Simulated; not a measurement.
## Converging the k-point mesh: ZrC (I4mm, 2 atoms in the cell)

```
CELL_PARAMETERS angstrom
      0.00000     2.35705     2.35705
      2.35705     0.00000     2.35705
      2.35705     2.35705     0.00000
ATOMIC_POSITIONS crystal
  Zr 0.01061 0.01061 0.98939
  C  0.50000 0.50000 0.50000
```

Computed with PBE (plane waves, PAW).

Base settings: basis.ecutwfc = 420 eV; kpoints.mp_grid.grid = 12 12 12; hamiltonian.xc = pbe; hamiltonian.pseudopotentials = {kind: paw} (the program's default PAW files); scf.occupations.method = fermi_dirac; scf.occupations.width = 0.1 eV.

The second cell is the first with its lattice scaled by 0.98.

Only quantities that move along the ladder and can be compared are tabulated.

The count of work is k-points × plane waves × bands × iterations; it is no time. 

The starting cell has typed, rounded lattice constants, without a prior relaxation at this level. Its lattice was rescaled by up to half a per cent. One atom was moved a little off its site on purpose. The program's pressure includes its estimate of the finite-basis (Pulay) stress.

```tsv
kpoints.mp_grid.grid	free energy less the last step's (meV/atom)	energy of the compressed cell less the first (meV/atom)	pressure (GPa)	largest difference of a force vector from the last step's (eV/Å)	count of work / last
2 2 2	582.90	70.13	6.66	0.241	0.0013
3 3 3	84.46	35.37	0.09	0.066	0.0014
4 4 4	21.40	28.97	-1.05	0.002	0.0031
5 5 5	14.04	32.25	-0.40	0.086	0.0043
6 6 6	3.94	32.10	-0.48	0.034	0.0071
7 7 7	1.92	31.74	-0.54	0.005	0.0095
8 8 8	1.28	31.62	-0.57	0.005	0.014
9 9 9	1.19	31.63	-0.56	0.001	0.018
10 10 10	0.90	31.79	-0.53	0.006	0.024
11 11 11	0.48	31.84	-0.53	0.006	0.030
12 12 12	0.16	31.79	-0.54	0.003	0.039
13 13 13	0.02	31.75	-0.55	0.001	0.047
14 14 14	0.04	31.68	-0.56	0.000	0.058
16 16 16	0.07	31.69	-0.55	0.001	0.083
17 17 17	0.06	31.70	-0.55	0.000	0.096
19 19 19	0.02	31.71	-0.55	0.001	0.13
21 21 21	0.00	31.70	-0.55	0.000	0.17
23 23 23	-0.01	31.70	-0.55	0.000	0.22
26 26 26	0.00	31.70	-0.55	0.000	0.32
29 29 29	0.00	31.71	-0.55	0.000	0.43
32 32 32	0.00	31.70	-0.55	0.000	0.57
36 36 36	0.00	31.70	-0.55	0.000	0.80
39 39 39	0.00	31.71	-0.55	0.000	1.0
```

Coarsest kpoints.mp_grid.grid that holds the pressure within 0.05 GPa of the last step, with all finer ones: 7 7 7, at 0.0095 of the last step's count of work; the step before is off by 0.08 GPa.

Coarsest kpoints.mp_grid.grid that holds the forces within 0.01 eV/Å of the last step, with all finer ones: 7 7 7, at 0.0095 of the last step's count of work; the step before is off by 0.034 eV/Å.

Coarsest kpoints.mp_grid.grid that holds the energy of the compressed cell less the first within 2 meV/atom of the last step, with all finer ones: 5 5 5, at 0.0043 of the last step's count of work; the step before is off by 2.7 meV/atom.

The energy difference between the two cells stays within 1 meV/atom of the last step's from 5 5 5 on, the total only from 10 10 10 on: much of the error is common to both cells and cancels.

Keys are those of the program.
